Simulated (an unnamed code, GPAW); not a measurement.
An unnamed-code input for a self-consistent single point of LuPd3 (Pm-3m, 4 atoms in the cell) (DFT, LDA (PW92), plane waves, PAW files made with PBE):

Unnamed-code input:
```yaml
# LuPd3
crystal:
  lattice:
    - [4.043530, 0.000000, 0.000000]
    - [0.000000, 4.043530, 0.000000]
    - [0.000000, 0.000000, 4.043530]
  atoms:
    - { symbol: Lu, position_ang: [0.000000, 0.000000, 0.000000] }
    - { symbol: Pd, position_ang: [2.021765, 0.000000, 2.021765] }
    - { symbol: Pd, position_ang: [0.000000, 2.021765, 2.021765] }
    - { symbol: Pd, position_ang: [2.021765, 2.021765, 0.000000] }
kpoints:
  mp_grid: { grid: [11, 11, 11] }
hamiltonian:
  xc: lda
  pseudopotentials: { paw: { folder: ./paw }, kind: paw }
scf:
  occupations: { method: gaussian, width: 0.1 eV }
output:
  forces: true
  eigenvalues: true
  stress: true
```

### Question
Give the GPAW input for the same structure, mesh, smearing and functional.

### Answer
This is the input that was run; spellings and numerical settings could be chosen otherwise.

```python
from ase import Atoms
from ase.units import GPa
from gpaw import GPAW

atoms = Atoms(['Lu', 'Pd', 'Pd', 'Pd'],
              cell=[[4.043530, 0.000000, 0.000000],
                    [0.000000, 4.043530, 0.000000],
                    [0.000000, 0.000000, 4.043530]],
              scaled_positions=[[0.000000, 0.000000, 0.000000],
                                [0.500000, 0.000000, 0.500000],
                                [0.000000, 0.500000, 0.500000],
                                [0.500000, 0.500000, 0.000000]],
              pbc=True)

calc = GPAW(mode={'name': 'pw', 'ecut': 800},
            xc='LDA',
            kpts=(11, 11, 11),
            occupations={'name': 'methfessel-paxton', 'width': 0.1, 'order': 0},
            nbands=-10,
            convergence={'density': 1e-05, 'energy': 1e-05},
            symmetry={'symmorphic': False, 'tolerance': 0.0005},
            maxiter=100,
            txt='-')

atoms.calc = calc

energy = atoms.get_potential_energy()
print('Energy (eV):', round(energy, 6))
forces = atoms.get_forces()
print('Forces (eV/Ang):')
print(forces.round(5))
stress = atoms.get_stress()
print('Stress (GPa, Voigt):', (stress / GPa).round(4))
```

Basis, cutoffs, solver keys and any potentials are the target program's own. This input uses DFT LDA (Perdew-Wang 92), plane waves, GPAW PAW datasets LDA (gpaw-data 1.0.1). LDA parametrisations can differ slightly between programs. Both were run: pressure -8.09 GPa in the unnamed code and -7.53 in GPAW. The unnamed code's pressure is the one without its finite-basis correction.

On GPAW: the starting cell comes from a database of computed structures (which also holds hypothetical and non-ambient phases and stackings), without a prior relaxation at this level. Spin polarisation is off. With a pressure of about -8 GPa the cell is away from its equilibrium volume at this level.

On the unnamed code: the starting cell comes from a database of computed structures (which also holds hypothetical and non-ambient phases and stackings), without a prior relaxation at this level. Spin polarisation is off. With a pressure of about -8 GPa the cell is away from its equilibrium volume at this level.
